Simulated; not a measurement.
A geometry from early in the relaxation of a constructed model of the (110) surface of bcc W, a pseudomorphic layer of Os in the host's stacking (bottom of the slab: a bare face, its two planes held).

```yaml
crystal:
  lattice:
    - [2.75768, 0.00000, 0.00000]
    - [-0.91923, 2.59996, 0.00000]
    - [0.00000, 0.00000, 30.50000]
  atoms:
    - { symbol: W, position: [0.50000, 0.50000, 0.27031] }
    - { symbol: W, position: [0.00000, 0.00000, 0.34414] }
    - { symbol: W, position: [0.50000, 0.50000, 0.41796] }
    - { symbol: W, position: [0.00000, 0.00000, 0.49179] }
    - { symbol: W, position: [0.50000, 0.50000, 0.56561] }
    - { symbol: W, position: [0.00000, 0.00000, 0.63943] }
    - { symbol: Os, position: [0.50000, 0.50000, 0.72969] }
```

Slab: 7 atoms, 14.0 Å thick at the start with caps and adatoms; k 14x14x1, smearing 0.1 eV, dipole-corrected; one frame; start symmetry kept, larger cells not searched; no spin, no spin-orbit, no U.

### Question
Which of the free atoms feel forces over three tenths of the largest in PBE run with an electronic-structure code, and what are they? Held atoms (counted from 1): 1, 2.

### Answer


```csv
atom,Fx (eV/Å),Fy,Fz
Os7,0.00,0.00,-2.29
W6,0.00,0.00,1.91
```
